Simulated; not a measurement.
# BN: response to strain

Take BN in the zinc blende structure (space group F-43m, No. 216; a = 3.6051 Å) as the base. Axes: x, y, z lie along the cube axes.

Strains are applied to the cell and any free atomic positions relax; under biaxial strain the out-of-plane vector relaxes too; under stress the whole cell relaxes.

Level of theory: Kohn–Sham DFT with the PBEsol functional, run with PAW and 420 eV plane waves, scalar-relativistic without spin-orbit coupling, earlier PAW set.

Notes on the quantities. energy relative to the base: free energy F.

| variant | band gap | gap character | energy relative to the base | electron mass | space group |
|---|---|---|---|---|---|
| base | 4.29 eV | indirect, Γ → X | 0 meV/atom | 0.89 mₑ along k, 0.29 mₑ across (at X) | F-43m (No. 216) |
| biaxial strain −0.23 %, plane normal [001], relaxed out of plane | 4.27 eV | indirect, Γ → X | +0.2 meV/atom | 0.88 mₑ along k, 0.29 mₑ across (at X) | I-4m2 (No. 119) |
| isotropic strain +0.88 % | 4.27 eV | indirect, Γ → X | +4.8 meV/atom | 0.90 mₑ along k, 0.30 mₑ across (at X) | F-43m (No. 216) |
| uniaxial strain ε_zz = −5.48 % | 3.34 eV | indirect, Γ → M | +45 meV/atom | 0.77 mₑ along k, 0.30 mₑ across (at X) | I-4m2 (No. 119) |
| uniaxial stress, 3 GPa compression along x | 4.21 eV | indirect, Γ → M | +0.2 meV/atom | 0.88 mₑ along k, 0.29 mₑ across (at X) | I-4m2 (No. 119) |
| uniaxial stress, 2 GPa tension along x | [?] | indirect, Γ → X | +0.1 meV/atom | 0.89 mₑ along k, 0.29 mₑ across (at X) | I-4m2 (No. 119) |

Problem. Some entries are withheld; estimate them.

Solution. 
- uniaxial stress, 2 GPa tension along x, band gap: 4.26 eV

Effective masses come from finite differences of ±0.01 Å⁻¹. Along k means along the line from Γ to the band edge. Stability under load was not tested beyond the relaxation. Labels under gap character are those of the standard path for the cell's own space group. The masses are taken at the band edge, which that column calls X throughout, as in the cubic cell: M of the tetragonal cells is the cubic X point along their unique axis.
